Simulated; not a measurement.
## Effort and miss along a sweep of basis.ecutwfc: the (001) slab of N2 (cut from a parent of space group no. 205; 8 atoms in the cell)

Cell: a = 5.5605 Å, b = 5.5605 Å, c = 19.4186 Å, α = 90.00°, β = 90.00°, γ = 90.00°.

Level of theory: revPBE, PAW files made with PBE (plane waves).

Base settings: basis.ecutwfc = 420 eV; kpoints.mp_grid.grid = 5 5 1; hamiltonian.xc = revpbe; hamiltonian.pseudopotentials = {kind: paw} (an earlier, softer set of the program's PAW files); scf.occupations.method = gaussian; scf.occupations.width = 0.1 eV.

Misses are taken against the tightest run, 840 eV, which need not be fully converged itself. The energy is the free energy per atom.

The count of work is k-points × plane waves × bands × iterations; it is no time, and leaves out set-up, grids and terms that scale otherwise. Core times come from one kind of shared machine and are given to one figure; runs under 30 s give none.

The starting cell comes from a database of computed structures (which also holds hypothetical and non-ambient phases and stackings), without a prior relaxation at this level. The slab is cut from that crystal, and its faces are unrelaxed. Its atoms were displaced at random. Spin polarisation is off, which suits closed-shell N2 molecules; the cut runs between molecules and breaks none of their bonds. In the base run, forces exceed 1 eV/Å.

The runs (basis.ecutwfc): 170 eV | 210 eV | 250 eV | 295 eV | 335 eV | 380 eV | 420 eV | 485 eV | 545 eV | 630 eV | 735 eV | 840 eV.

Task: Which is the coarsest setting among those run that, with all tighter ones, holds the energy within 20 meV/atom of the reference, and what does it save?

Result: 380 eV, off by 14 meV/atom; it needs 0.30 of the reference's count of work.

Task: Which is the coarsest setting among those run that, with all tighter ones, holds the energy within 10 meV/atom of the reference, and what does it save?

Result: 420 eV, off by 4.5 meV/atom; it needs 0.36 of the reference's count of work.

Task: What does the step from 170 eV to 420 eV buy?

Result: It takes the miss in the energy from 4800 to 4.5 meV/atom, for 4.3 times the count of work.

| basis.ecutwfc | energy less reference (meV/atom) | largest difference in the force on any atom (eV/Å) | gap on the mesh less reference (eV) | count of work / reference | core time / reference (rough) |
|---|---|---|---|---|---|
| 170 eV | 4838.05 | 3.295 | 0.300 | 0.082 | – |
| 210 eV | 2031.61 | 2.103 | 0.001 | 0.14 | – |
| 250 eV | 765.42 | 0.810 | 0.000 | 0.16 | – |
| 295 eV | 223.72 | 0.248 | -0.002 | 0.21 | – |
| 335 eV | 65.08 | 0.079 | 0.000 | 0.25 | – |
| 380 eV | 14.37 | 0.074 | 0.001 | 0.30 | – |
| 420 eV | 4.48 | 0.088 | 0.000 | 0.36 | – |
| 485 eV | 2.35 | 0.065 | 0.000 | 0.44 | – |
| 545 eV | 1.57 | 0.036 | 0.000 | 0.52 | 0.5 |
| 630 eV | 0.65 | 0.011 | 0.000 | 0.65 | 0.5 |
| 735 eV | 0.26 | 0.002 | 0.000 | 0.82 | 0.8 |
| 840 eV | 0.00 | 0.000 | 0.000 | 1.0 | 1 |

Keys are those of the program.
